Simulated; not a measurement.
**SrTe under a change: biaxial strain +2.00 %, plane normal [001], relaxed out of plane**

Consider SrTe in the rock salt structure (space group Fm-3m, No. 225; a = 6.7190 Å). Axes: x, y, z lie along the cube axes.

Now apply this change: tensile biaxial strain of 2.00 % in the plane normal to [001], as in epitaxy on a mismatched substrate; the out-of-plane cell vector and the atoms relax.

Method: PBE (plane waves to 420 eV, PAW, no SOC). Γ-centred 9×9×9 mesh, Fermi–Dirac width 0.05 eV.

```csv
quantity,base,changed,shift
volume per atom,37.92 Å³,39.21 Å³,+1.298 Å³
shortest interatomic distance,3.360 Å,3.340 Å,-0.020 Å
energy relative to the base (free energy F),0 meV/atom,+7.3 meV/atom,+7.3 meV/atom
"pressure (mean of the normal stresses, compression positive)",-0.01 GPa,-0.97 GPa,-0.96 GPa
band gap,1.78 eV,1.85 eV,+0.062 eV
gap character,–,"indirect, Γ → M",–
smallest direct gap,2.50 eV,2.52 eV,+0.014 eV
electron mass,"1.3 mₑ along k, 0.26 mₑ across (at X)","1.3 mₑ along k, 0.28 mₑ across (at X)",–
"valence-band top at Γ (three highest levels, from the VBM)","0.00, 0.00, 0.00 eV","0.00, -0.02, -0.02 eV",–
out-of-plane strain,–,-0.59 %,–
ratio −ε⊥/ε∥,–,0.30,–
mean in-plane stress (compression positive),–,-1.5 GPa,–
```

Cost of the whole job for the changed cell (relaxation, final SCF and bands): around 40 core-seconds (rough).

Spin-orbit coupling, missing from the scalar runs, can matter with Te. Masses are band curvatures over ±0.01 Å⁻¹ around the edge. Along k means along the line from Γ to the band edge. No phonon test of stability was made. k-point labels follow each cell's own Brillouin zone.

The program is an electronic-structure code.
